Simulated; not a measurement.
**TiN, response to strain**

The reference is TiN in the rock salt structure (space group Fm-3m, No. 225; a = 4.2476 Å; relaxed with 0.1 eV smearing). Axes: x, y, z lie along the cube axes.

Strains are applied to the cell and any free atomic positions relax; under biaxial strain the out-of-plane vector relaxes too.

Computed with PBE (plane waves to 420 eV, PAW, scalar-relativistic without spin-orbit coupling).

Candidates:
(a) isotropic strain +1.28 %
(b) isotropic strain −5.73 %
(c) biaxial strain −4.72 %, plane normal [001], relaxed out of plane
(d) biaxial strain +1.20 %, plane normal [001], relaxed out of plane
(e) biaxial strain −4.61 %, plane normal [001], relaxed out of plane

Notes on the quantities. energy relative to the base: free energy F.

Order them by energy relative to the base, lowest first.

(d) biaxial strain +1.20 %, plane normal [001], relaxed out of plane (+5.3 meV/atom), (a) isotropic strain +1.28 % (+12 meV/atom), (e) biaxial strain −4.61 %, plane normal [001], relaxed out of plane (+99 meV/atom), (c) biaxial strain −4.72 %, plane normal [001], relaxed out of plane (+105 meV/atom), (b) isotropic strain −5.73 % (+0.296 eV/atom)

Stability against distortions was not tested. All final runs are without spin polarisation. An odd electron count without spin: TiN.

The program is a code for electronic structure.
